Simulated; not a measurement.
Seebeck coefficient (μV/K, mean over directions) of p-type ZnSnP₂ (I-42d) against carrier density, PBEsol, rigid bands. Computed gap 0.80 eV; densities at which minority carriers matter at this gap, or further valleys turn the trend, are left out. Conductivity mass 0.39 mₑ (harmonic mean over directions), N_v = 3.3e19 cm⁻³ at 300 K.

```csv
hole density,300 K,500 K
1e17 cm⁻³,…,793
1e18 cm⁻³,528,595
3e18 cm⁻³,433,501
1e19 cm⁻³,331,398
3e19 cm⁻³,241,…
1e20 cm⁻³,150,…
3e20 cm⁻³,85,129
1e21 cm⁻³,41,67
```

Q: Complete the blanks.

A: 
- 1e17 cm⁻³, 300 K: 726
- 3e19 cm⁻³, 500 K: 305
- 1e20 cm⁻³, 500 K: 208

Rigid bands with a gap fixed in temperature, one relaxation time for all states, no polarons or phonon drag, and whether or not such doping can be reached. Spin-orbit coupling is left out; where it splits the top of the valence band, N_v and the p-type Seebeck coefficient come out somewhat high without it.

Computed structure, not matched to a measured one here, so possibly hypothetical: ZnSnP2 (I-42d).
